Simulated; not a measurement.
# (LuN)6/(HfC)6 rock salt (001) superlattice on HfC

A (001) superlattice of 6 layers of LuN and 6 of HfC (both in the rock salt type), in-plane lattice that of HfC; the cell holds Lu6N6Hf6C6.

Method: PBE (plane waves to 420 eV, PAW). Scalar-relativistic, without spin–orbit coupling. Its k-point mesh 11×11×2, Fermi–Dirac width 0.05 eV.

| Item | Result |
|---|---|
| period | 28.39 Å |
| in-plane lattice vector | 3.289 Å |
| strain of bulk LuN held on this lattice, in plane and along the normal | -2.31 %, then +1.04 % |

```xyz
24
Lattice="3.2893 0.0000 0.0000 0.0000 3.2893 0.0000 0.0000 0.0000 28.3895" Properties=species:S:1:pos:R:3 pbc="T T T"
Lu     0.0000     0.0000     0.0318
N      1.6447     1.6447     0.0012
Lu     1.6447     1.6447     2.4285
N      0.0000     0.0000     2.4282
Lu     0.0000     0.0000     4.8308
N      1.6447     1.6447     4.8273
Lu     1.6447     1.6447     7.2313
N      0.0000     0.0000     7.2348
Lu     0.0000     0.0000     9.6336
N      1.6447     1.6447     9.6340
Lu     1.6447     1.6447    12.0303
N      0.0000     0.0000    12.0610
Hf     0.0000     0.0000    14.4022
C      1.6447     1.6447    14.4194
Hf     1.6447     1.6447    16.7400
C      0.0000     0.0000    16.7329
Hf     0.0000     0.0000    19.0619
C      1.6447     1.6447    19.0627
Hf     1.6447     1.6447    21.3898
C      0.0000     0.0000    21.3890
Hf     0.0000     0.0000    23.7116
C      1.6447     1.6447    23.7188
Hf     1.6447     1.6447    26.0495
C      0.0000     0.0000    26.0323
```
